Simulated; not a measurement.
# Hypothetical zinc blende BaS: response to strain

Start from BaS in the zinc blende structure (space group F-43m, No. 216; a = 7.036 Å; a hypothetical phase, not in the database extracts checked). Axes: x, y, z lie along the cube axes.

Strains are applied to the cell and any free atomic positions relax; under biaxial strain the out-of-plane vector relaxes too.

Levels (PAW): PBE (420 eV, no SOC); r2SCAN (500 eV, no spin-orbit coupling).

The base cell above is that of PBE; each level relaxes its own structures.

```tsv
case	shift of the gap caused by the change, PBE	shift of the gap caused by the change, r2SCAN
biaxial strain −3.23 %, plane normal [001], relaxed out of plane	-0.03 eV	(withheld)
biaxial strain +1.20 %, plane normal [110], relaxed out of plane	-0.03 eV	-0.03 eV
isotropic strain −1.76 %	+0.07 eV	(withheld)
isotropic strain +0.81 %	-0.04 eV	-0.03 eV
isotropic strain +2.57 %	-0.12 eV	-0.11 eV
uniaxial strain ε_xx = −1.99 %	+0.01 eV	(withheld)
uniaxial strain ε_zz = −4.46 %	+0.03 eV	+0.03 eV
tensor shear ε_xy = +0.25 %	0.00 eV	0.00 eV
strain tensor (xx, yy, zz, yz, xz, xy) = (+0.88, −0.63, −0.20, +0.12, −0.31, +0.03) %	-0.01 eV	(withheld)
strain tensor (xx, yy, zz, yz, xz, xy) = (−0.63, +0.77, −0.14, +0.27, +0.08, −0.15) %	-0.01 eV	(withheld)
```

Problem. Some entries are withheld; estimate them.

Solution. 
- biaxial strain −3.23 %, plane normal [001], relaxed out of plane, shift of the gap caused by the change, r2SCAN: -0.02 eV
- isotropic strain −1.76 %, shift of the gap caused by the change, r2SCAN: +0.07 eV
- uniaxial strain ε_xx = −1.99 %, shift of the gap caused by the change, r2SCAN: +0.01 eV
- strain tensor (xx, yy, zz, yz, xz, xy) = (+0.88, −0.63, −0.20, +0.12, −0.31, +0.03) %, shift of the gap caused by the change, r2SCAN: -0.01 eV
- strain tensor (xx, yy, zz, yz, xz, xy) = (−0.63, +0.77, −0.14, +0.27, +0.08, −0.15) %, shift of the gap caused by the change, r2SCAN: -0.01 eV

The two levels differ by at most about 0.02 eV. Near ties aside, they put the cases in the same order.

A biaxial case was relaxed in a doubled cell and then solved in the primitive one. Stability against distortions was not tested.
